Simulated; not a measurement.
Consider BP in the zinc blende structure (space group F-43m, No. 216; a = 4.536 Å). Axes: x, y, z lie along the cube axes.

The values are results of r2SCAN (PAW; 500 eV plane waves; no spin-orbit coupling), earlier PAW set, not measurements.

For the base:

The valence-band top at Γ is 0.00, 0.00, 0.00 eV. The valley order comes out as a point along ⟨100⟩, about 1.2 Å⁻¹ from Γ 1.41 eV and the shortest interatomic distance comes out as 1.964 Å.

The change: uniaxial strain ε_zz = +1.29 %, all other strain components held at zero; the atoms relax in the strained cell.

### Question
Predict the new valence-band top at Γ.

### Answer
The valence-band top at Γ (three highest levels, from the VBM) changes from 0.00, 0.00, 0.00 eV to 0.00, 0.00, -0.13 eV.

### Question
What happens to the valley order?

### Answer
The valley order (the lowest conduction-band minima on the path, energy above the VBM, named in the base's zone) goes from a point along ⟨100⟩, about 1.2 Å⁻¹ from Γ 1.41 eV to a point along [010] (equivalent to [100]), about 1.1 Å⁻¹ from Γ 1.34 eV; a point along [001], about 1.1 Å⁻¹ from Γ 1.51 eV. The path's points are too coarse to resolve the small change in distance from Γ; on the k-mesh the lowest valley lies at 1.33 eV.

### Question
What happens to the energy relative to the base?

### Answer
The energy goes up by 2.2 meV/atom.

### Question
What happens to the shortest interatomic distance?

### Answer
The shortest interatomic distance increases by 0.0085 Å to 1.973 Å.

The levels and masses belong to the bands next to the band gap. No phonon test of stability was made.
